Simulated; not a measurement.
## RbOH under a change: biaxial strain +0.97 %, plane normal [001], relaxed out of plane

Take RbOH (space group P2_1/m, No. 11; a cell from a computed database, its experimental status unchecked) as the base.

```xyz
6
Lattice="4.1471 0.0000 0.0000 0.0000 4.1187 0.0000 -1.4863 0.0000 5.7702" Properties=species:S:1:pos:R:3 pbc="T T T"
Rb     0.2920     1.0297     1.6727
Rb     2.3688     3.0890     4.0974
H      0.5990     1.0297     5.3201
H      2.0617     3.0890     0.4501
O      0.2098     1.0297     4.4272
O      2.4509     3.0890     1.3429
```

Cartesian axes are those of the cell as printed.

Perturbation: tensile biaxial strain of 0.97 % in the plane normal to [001], as in epitaxy on a mismatched substrate; the out-of-plane cell vector and the atoms relax.

Level of theory: PBEsol, PAW, cutoff 420 eV, scalar-relativistic without spin-orbit coupling. Γ-centred 8×8×6 mesh, Fermi–Dirac width 0.05 eV.

- Space group: P2_1/m (No. 11) (base P2_1/m (No. 11))
- Pressure (mean of the normal stresses, compression positive): -0.31 GPa (base 0.00 GPa)
- Band gap: 3.19 eV (base 3.20 eV)
- Gap character: indirect, B → Γ (base indirect, B → Γ)
- Smallest direct gap: 3.25 eV (base 3.27 eV)
- Width of the top valence band: 0.57 eV (base 0.59 eV)
- Out-of-plane strain: -0.63 %
- Ratio −ε⊥/ε∥: 0.65
- Mean in-plane stress (compression positive): -0.5 GPa

Final structure (turned so that z lies along the plane normal):

```
CELL_PARAMETERS angstrom
      4.15867     0.00000     0.00000
      0.00000     4.18726    -0.01177
      0.00000     1.48460     5.72989
ATOMIC_POSITIONS crystal
  Rb 0.25000 0.82586 0.28818
  Rb 0.75000 0.17414 0.71182
  H  0.25000 0.52570 0.92076
  H  0.75000 0.47430 0.07924
  O  0.25000 0.67928 0.76733
  O  0.75000 0.32072 0.23267
```

No phonon test of stability was made.
